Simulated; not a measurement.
# Convergence series on LaAlO3 (R-3c, 10 atoms in the cell)

```xyz
10
Lattice="2.6471 1.5283 4.3083 -2.6471 1.5283 4.3083 0.0000 -3.0566 4.3083" Properties=species:S:1:pos:R:3 pbc="T T T"
La     0.0000     0.0000     3.2312
La     0.0000     0.0000     9.6936
Al     0.0000     0.0000     0.0000
Al     0.0000     0.0000     6.4624
O      1.4075    -0.6187     7.5395
O     -1.4075     0.6187     5.3853
O     -0.1680     1.5283     7.5395
O      0.1680    -1.5283     5.3853
O     -1.2395    -0.9096     7.5395
O      1.2395     0.9096     5.3853
```

Method of the run: HSE06, PAW files made with PBE (plane waves).

The starting cell comes from a database of computed structures (which also holds hypothetical and non-ambient phases and stackings), without a prior relaxation at this level. Its lattice was rescaled by a random factor within 2.5 % of one. In the base run, with a pressure of about 8 GPa the cell is away from its equilibrium volume at this level. The program's pressure includes its estimate of the finite-basis (Pulay) stress.

Held fixed: basis.ecutwfc = 30.9 Ry; hamiltonian.xc = hse06; hamiltonian.pseudopotentials = {kind: paw} (the program's default PAW files); scf.occupations.method = fermi_dirac; scf.occupations.width = 0.0037 Ry.

ΔF is the free energy per atom less that of the last row (5 5 5).

```
kpoints.mp_grid.grid  ΔF (meV/atom)  pressure (GPa)  largest force (eV/Å)  gap on the mesh (eV)  k-points  iterations
--------------------  -------------  --------------  --------------------  --------------------  --------  ----------
1 1 1                        1481.7           34.95                 3.040                 5.026         1          21
2 2 2                          40.7            8.98                 0.101                 5.437         4          20
3 3 3                          1.80            7.80                 0.021                 5.493         6          19
4 4 4                          0.10            7.73                 0.031                 5.472        13          19
5 5 5                          0.00            7.73                 0.032                 5.483        19          19
```

Gap on the mesh within 0.02 eV of the last row: from kpoints.mp_grid.grid = 3 3 3 on; the one before it is off by 0.047 eV.

Energy within 1 meV/atom of the last row: from kpoints.mp_grid.grid = 4 4 4 on; the one before it is off by 1.8 meV/atom. The differences shrink quickly from row to row (40.7, 1.8, 0.10 meV/atom), so a denser mesh is not needed for this tolerance.

The gap is read on the k-point mesh of the run and can differ from the gap over the whole zone at this level.

Keys are those of the program.
